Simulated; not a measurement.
**A computed series for CoPdO2: response to strain**

The parent structure is CoPdO2 (space group R-3m, No. 166; a = 2.862 Å, c = 17.859 Å (hexagonal axes); not spin-polarised; relaxed with 0.1 eV smearing). Axes: x lies along a and z along c of the hexagonal cell.

Strains are applied to the cell and any free atomic positions relax. Under uniaxial strain the other cell strains are held at zero.

Levels (PAW, earlier PAW set): PBE (420 eV, no spin-orbit coupling); r2SCAN (500 eV, scalar-relativistic without spin-orbit coupling).

The base cell above is that of PBE; each level relaxes its own structures.

Notes on the quantities. pressure: mean of the normal stresses, compression positive.

```csv
case,"pressure, PBE","pressure, r2SCAN"
isotropic strain −3.53 %,28.9 GPa,32.8 GPa
isotropic strain −3.19 %,25.4 GPa,28.8 GPa
isotropic strain −1.51 %,10.5 GPa,11.9 GPa
isotropic strain +1.13 %,-6.3 GPa,-7.3 GPa
uniaxial strain ε_xx = −4.94 %,10.5 GPa,11.8 GPa
uniaxial strain ε_yy = +0.36 %,-0.6 GPa,-0.7 GPa
uniaxial strain ε_zz = +4.15 %,-8.5 GPa,-9.9 GPa
```

The two levels differ by at most about 3.9 GPa. Near ties aside, they put the cases in the same order.

Stability against distortions was not tested. Starting moments died away, wholly or in part, for the base; another magnetic solution may exist. No Hubbard U is applied and the magnetic state is the run's own (CoPdO2 not spin-polarised; CoPdO2 non-magnetic); other magnetic orders, which need larger cells, were not tried and can change the pressures. All final runs are without spin polarisation. With an odd electron count per cell and no spin polarisation, CoPdO2 is a metal here.
